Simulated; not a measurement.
Electronic density of states of amorphous Si24O30C8N6H6, density 2.20 g/cm³, on a 2×2×2 Γ-centred mesh with a Gaussian width of 0.1 eV; energies count from the Fermi level, whose place inside the gap is arbitrary. Cell and mesh are small, so fine structure isn't converged. Calculation: PBE, scalar-relativistic without spin-orbit coupling (plane waves to 420 eV, PAW). Sampling: a 2×2×2 Γ-centred mesh; Fermi-Dirac width 0.01 eV; collinear spin, started from moments on atoms (at the end a net moment of 0.0 μB, with unpaired spins of both signs, a broken-symmetry state; no other order was tried). In the spin-polarised cell the level spacing at the Fermi energy can part levels of unlike spin.

Preparation: random packing, a CHGNet melt and quench, and a DFT relaxation. O and N atoms were pushed apart under 1.9 Å during the dynamics, to hinder bonds among them. The hot cell started wider than the set density and was brought back towards it in steps. It is the lowest in DFT energy of 2 quenches. It is a model cell: composition and starting density were chosen by hand, and all elements were melted together. No dispersion term was used. Its density started from a set value of 2.20 and ended at 2.20 g/cm³. The quench (nominally 710 K/ps over its main leg) was far faster than any real one, so the model tends to hold more defects than a real film. A cell of this size samples the disorder only roughly. The volume was held where the preparation left it and the shape relaxed, at a PBE pressure of -0.5 GPa (tension). Stress components on the final sampling reach 0.6 GPa. On a 2×2×2 Γ-centred mesh force components of up to 0.13 eV/Å stay, since the relaxation ran on the zone centre alone.

(E - EF (eV), states/(eV atom)): (-12.00, 0.07); (-11.90, 0.10); (-11.80, 0.12); (-11.70, 0.13); (-11.60, 0.17); (-11.50, 0.16); (-11.40, 0.16); (-11.30, 0.20); (-11.20, 0.14); (-11.10, 0.10); (-11.00, 0.17); (-10.90, 0.19); (-10.80, 0.15); (-10.70, 0.14); (-10.60, 0.17); (-10.50, 0.19); (-10.40, 0.19); (-10.30, 0.18); (-10.20, 0.24); (-10.10, 0.25); (-10.00, 0.21); (-9.90, 0.13); (-9.80, 0.12); (-9.70, 0.15); (-9.60, 0.23); (-9.50, 0.22); (-9.40, 0.13); (-9.30, 0.19); (-9.20, 0.25); (-9.10, 0.23); (-9.00, 0.20); (-8.90, 0.19); (-8.80, 0.18); (-8.70, 0.20); (-8.60, 0.25); (-8.50, 0.23); (-8.40, 0.30); (-8.30, 0.35); (-8.20, 0.34); (-8.10, 0.37); (-8.00, 0.44); (-7.90, 0.50); (-7.80, 0.44); (-7.70, 0.41); (-7.60, 0.37); (-7.50, 0.34); (-7.40, 0.41); (-7.30, 0.36); (-7.20, 0.33); (-7.10, 0.40); (-7.00, 0.39); (-6.90, 0.27); (-6.80, 0.33); (-6.70, 0.39); (-6.60, 0.42); (-6.50, 0.43); (-6.40, 0.42); (-6.30, 0.37); (-6.20, 0.36); (-6.10, 0.41); (-6.00, 0.42); (-5.90, 0.45); (-5.80, 0.43); (-5.70, 0.44); (-5.60, 0.45); (-5.50, 0.45); (-5.40, 0.49); (-5.30, 0.52); (-5.20, 0.50); (-5.10, 0.55); (-5.00, 0.60); (-4.90, 0.55); (-4.80, 0.59); (-4.70, 0.62); (-4.60, 0.54); (-4.50, 0.55); (-4.40, 0.55); (-4.30, 0.47); (-4.20, 0.48); (-4.10, 0.60); (-4.00, 0.66); (-3.90, 0.66); (-3.80, 0.62); (-3.70, 0.56); (-3.60, 0.56); (-3.50, 0.52); (-3.40, 0.33); (-3.30, 0.31); (-3.20, 0.40); (-3.10, 0.38); (-3.00, 0.35); (-2.90, 0.34); (-2.80, 0.34); (-2.70, 0.26); (-2.60, 0.24); (-2.50, 0.31); (-2.40, 0.31); (-2.30, 0.23); (-2.20, 0.20); (-2.10, 0.13); (-2.00, 0.14); (-1.90, 0.22); (-1.80, 0.24); (-1.70, 0.20); (-1.60, 0.17); (-1.50, 0.17); (-1.40, 0.14); (-1.30, 0.03); (-1.20, 0.00); (-1.10, 0.00); (-1.00, 0.01); (-0.90, 0.07); (-0.80, 0.10); (-0.70, 0.07); (-0.60, 0.04); (-0.50, 0.11); (-0.40, 0.16); (-0.30, 0.16); (-0.20, 0.08); (-0.10, 0.01); (0.00, 0.00); (0.10, 0.01); (0.20, 0.05); (0.30, 0.06); (0.40, 0.02); (0.50, 0.01); (0.60, 0.04); (0.70, 0.06); (0.80, 0.03); (0.90, 0.08); (1.00, 0.13); (1.10, 0.05); (1.20, 0.00); (1.30, 0.02); (1.40, 0.09); (1.50, 0.13); (1.60, 0.11); (1.70, 0.12); (1.80, 0.07); (1.90, 0.09); (2.00, 0.18); (2.10, 0.22); (2.20, 0.20); (2.30, 0.13); (2.40, 0.15); (2.50, 0.24); (2.60, 0.22); (2.70, 0.13); (2.80, 0.08); (2.90, 0.13); (3.00, 0.19); (3.10, 0.20); (3.20, 0.21); (3.30, 0.21); (3.40, 0.22); (3.50, 0.23); (3.60, 0.21); (3.70, 0.21); (3.80, 0.23); (3.90, 0.29); (4.00, 0.31); (4.10, 0.30); (4.20, 0.29); (4.30, 0.31); (4.40, 0.30); (4.50, 0.34); (4.60, 0.37)

The level spacing at the Fermi energy on this mesh is 0.46 eV; the broadening fills part of it in the curve.
